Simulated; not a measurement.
Antifluorite K2O was calculated with PBE (PAW).

Settings: plane-wave cutoff 520 eV, 10×10×10 k mesh, Fermi–Dirac smearing 0.01 eV, scalar-relativistic PAW data made under PBE.

Cell (relaxed at this level):

```cif
data_K8O4
_chemical_formula_sum 'K8 O4'
_space_group_name_H-M_alt 'Fm-3m'
_space_group_IT_number 225
_space_group_name_Hall '-F 4 2 3'
_cell_length_a 6.47810
_cell_length_b 6.47810
_cell_length_c 6.47810
_cell_angle_alpha 90.000
_cell_angle_beta 90.000
_cell_angle_gamma 90.000
loop_
_atom_site_label
_atom_site_type_symbol
_atom_site_symmetry_multiplicity
_atom_site_Wyckoff_symbol
_atom_site_fract_x
_atom_site_fract_y
_atom_site_fract_z
_atom_site_occupancy
K1 K 8 c 0.25000 0.25000 0.25000 1
O1 O 4 a 0.00000 0.00000 0.00000 1
```
(The calculation used a cell of 3 atoms; values per cell refer to that cell.)

### Question
Give the computed bulk modulus, band gap, smallest direct gap on the k points sampled and pressure derivative B′ of the bulk modulus.

### Answer

- bulk modulus = 27.0 GPa
- band gap = 1.72 eV (indirect)
- smallest direct gap on the k points sampled = 2.16 eV
- pressure derivative B′ of the bulk modulus = 4.4

The computed numbers hold no vibrational or temperature effects.
